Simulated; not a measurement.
Here is the system:

```yaml
crystal:
  lattice:
    - [-2.67609, 2.67609, 2.51709]
    - [2.67609, -2.67609, 2.51709]
    - [2.67609, 2.67609, -2.51709]
  atoms:
    - { symbol: Al, position: [0.17431, 0.67431, 0.84862] }
    - { symbol: Al, position: [0.32569, 0.17431, 0.50000] }
    - { symbol: Al, position: [0.67431, 0.82569, 0.50000] }
    - { symbol: Al, position: [0.82569, 0.32569, 0.15138] }
    - { symbol: B, position: [0.75000, 0.75000, 0.00000] }
    - { symbol: B, position: [0.25000, 0.25000, 0.00000] }
```

No spin polarisation.

A single point on Al2Cu with a change (Cu → B), its geometry relaxed with PBEsol.

Computed with Kohn–Sham DFT with the r2SCAN functional, run with PAW and 500 eV plane waves, no spin-orbit coupling, earlier PAW set. Settings: 13×13×13 k-points, 0.05 eV Fermi–Dirac smearing.

Problem. Predict the band gap and pressure.

Solution. 
* **Band gap**: zero
* **Pressure**: -0.9 GPa

Single points use the geometry relaxed with PBEsol. No phonon test of stability was made. All final runs are without spin polarisation. The cell was made from Al2Cu by this change: Cu → B; the result is a hypothetical phase, not in the database extracts checked.
